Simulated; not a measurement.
Mo (bcc), cell Mo54, begun in the crystal structure, held near 10 GPa [in the run: it stayed crystalline; mean temperature 279 K (target 300 K)]; MD at a mean temperature of 279 K and a mean pressure of 10.0 GPa, 5.0 ps sampled (in preparation the cell's shape was held), k-points: one point, (1/4, 1/4, 1/4), no spin polarisation or spin-orbit coupling.

Prepared at the same level. The single k-point off the zone centre breaks the cell's symmetry and adds a spurious shear stress. On the run's last frame a denser k-mesh moved the forces by 0.100 eV/Å rms, the static pressure by 0.58 GPa and the free energy by -6 meV/atom, which is about how far such values are converged. Warnings of the run: stress scf threshold loose, symmetry auto disabled.

Question: Give the first peak of g(r); Mo-Mo-Mo angle (neighbours within 2.94 Å, the nearest shell only) at the level the program with PBE.

Answer: 
- first peak of g(r) = 2.70 Å, height 8.4
- Mo-Mo-Mo angle = mean 102°, spread 35°, most frequent near 70°
